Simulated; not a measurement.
The parent structure is Lu in the hcp (Mg type) structure (space group P6_3/mmc, No. 194; relaxed with 0.1 eV smearing).

```xyz
2
Lattice="3.5062 0.0000 0.0000 -1.7531 3.0364 0.0000 0.0000 0.0000 5.4820" Properties=species:S:1:pos:R:3 pbc="T T T"
Lu     1.7531     1.0121     4.1115
Lu     0.0000     2.0243     1.3705
```

Cartesian axes are those of the cell as printed.

Computed with Kohn–Sham DFT with the PBE functional, run with PAW and 420 eV plane waves, spin-orbit coupling left out.

Strains are applied to the cell and any free atomic positions relax.

One change was made to it. Results:

| quantity | base | after |
|---|---|---|
| energy relative to the base (free energy F) | 0 meV/atom | +4.5 meV/atom |
| shortest interatomic distance | 3.407 Å | 3.354 Å |
| band gap | zero | zero |

Which change produced these results?
A) tensor shear ε_xz = +2.00 %
B) tensor shear ε_xz = +0.29 %
C) tensor shear ε_xz = +0.57 %

A, tensor shear ε_xz = +2.00 %. For comparison, the energy relative to the base in the other runs: tensor shear ε_xz = +0.57 % gives +0.4 meV/atom; tensor shear ε_xz = +0.29 % gives +0.1 meV/atom.

Stability against distortions was not tested.
